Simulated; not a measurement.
# C on the 1x1 (111) surface of fcc Ir, one in a 1x1 cell, started at the site 'hollow Ir-Ir-Ir over Ir at depth 2.2 Å'

All values below come from PBE (plane waves to 420 eV, PAW).

Slab: 5 atoms, 6.6 Å thick at the start under the adsorbate (thin: gaps and levels are the slab's own); k 12x12x1, smearing 0.1 eV, dipole-corrected; 2 atoms held, the rest relaxed; held to the start's symmetry, so lower structures may exist; no spin, no spin-orbit, no U, no dispersion correction. At the end it is bonded to 3 Ir. In PBE it is, or lies within 0.03 eV of, the lowest of the starts that converged.

```
Quantity                                                                                                                                                           Value
--------------------------------------------------------------------------------------  --------------------------------------------------------------------------------
adsorption energy against an atom of graphite                                                                                                                    2.32 eV
work function of the top face                                                                                                                                    6.03 eV
change of the work function                                                                                                                                      0.54 eV
change of the step from the bottom to the top vacuum level, against the clean slab                                                                               0.60 eV
energy released by relaxation                                                                                                                                    0.57 eV
height of the binding atom over the mean of the host atoms within 0.3 Å of the top one                                                                           1.209 Å
binding atom to the nearest copy of each host atom in the cell, first three                                                     Ir at 1.99 Å, Ir at 3.59 Å, Ir at 5.99 Å
largest move of a host atom                                                                                                                                       0.17 Å
caution                                                                                 the clean host was not checked against rearrangement in a larger or rattled cell
cost                                                                                                                                      around 18 core-seconds (rough)
```

A negative adsorption energy means that the adsorbate is more stable on the surface than in its reference.
